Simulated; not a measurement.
Consider the following.

```xyz
2
Lattice="0.0000 2.3452 2.3452 2.3452 0.0000 2.3452 2.3452 2.3452 0.0000" Properties=species:S:1:pos:R:3 pbc="T T T"
Cd     0.0000     0.0000     0.0000
O      2.3452     2.3452     2.3452
```

Level of theory: PBEsol, rigid bands (plane waves, PAW, scalar-relativistic). Cell: cell and atoms relaxed with PBEsol.

Is this a good metal at this level?

No gap shows at this level, but r2SCAN opens one on the same cell, so the missing gap may be the functional's error (that test had no spin-orbit coupling). N(E_F) = 0.104 states/eV a cell at 300 K and the Drude plasma energy along the best axis is 0.94 eV, against 9 to 13 eV for Cu, Ag and Al at such levels.

Spin-orbit coupling is left out; it can open or close a small gap.
